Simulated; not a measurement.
## Br: thickness series

The parent structure is a hypothetical non-molecular, metallic form of Br (space group Fmmm, No. 69, at a tight tolerance; tetragonal I4/mmm within 0.01 Å). Real solid bromine consists of Br₂ molecules.

```
Br
1.0
    0.00000     2.00821     7.38810
    2.00720     0.00000     7.38810
    2.00720     2.00821     0.00000
Br
2
Cartesian
  2.00720   2.00821   1.96010
  2.00720   2.00821  12.81611
```

Free-standing slabs normal to the stacking axis with 15 Å of vacuum; in-plane cell relaxed.

The values are results of r2SCAN+rVV10, no SOC, not measurements.

Notes on the quantities. excess energy per area of both faces: slab less bulk energy over the cell's area: twice a surface energy (uncertain by up to 0.2 J/m²); layer's space group: with vacuum, at a tight tolerance; within 0.01 Å the slabs are tetragonal (P4/nmm for 1 and 3 layers, P4/mmm for 2 and 4).

```json
[
 {"case": "base", "excess energy per area of both faces": "–", "layer's space group": "–", "thickness between the outermost nuclei": "–", "shortest interatomic distance": "283.9 pm", "in-plane lattice parameter a": "283.9 pm"},
 {"case": "1 layer", "excess energy per area of both faces": "0.2 J/m²", "layer's space group": "Cmme (No. 67)", "thickness between the outermost nuclei": "3.52 Å", "shortest interatomic distance": "284.1 pm", "in-plane lattice parameter a": "284.1 pm"},
 {"case": "2 layers", "excess energy per area of both faces": "0.2 J/m²", "layer's space group": "Cmmm (No. 65)", "thickness between the outermost nuclei": "10.86 Å", "shortest interatomic distance": "283.9 pm", "in-plane lattice parameter a": "283.9 pm"},
 {"case": "3 layers", "excess energy per area of both faces": "0.1 J/m²", "layer's space group": "–", "thickness between the outermost nuclei": "18.31 Å", "shortest interatomic distance": "283.8 pm", "in-plane lattice parameter a": "283.8 pm"},
 {"case": "4 layers", "excess energy per area of both faces": "0.1 J/m²", "layer's space group": "Cmmm (No. 65)", "thickness between the outermost nuclei": "25.67 Å", "shortest interatomic distance": "283.8 pm", "in-plane lattice parameter a": "283.8 pm"}
]
```

The excess energy carries the mismatch between the slab's and the bulk's meshes, so its trend with thickness isn't resolved. Relaxations can't break the symmetry they start with, and stability was not tested. The base started in a hypothetical black-phosphorus-type cell (Cmce) and relaxed to this nearly tetragonal structure at this level.
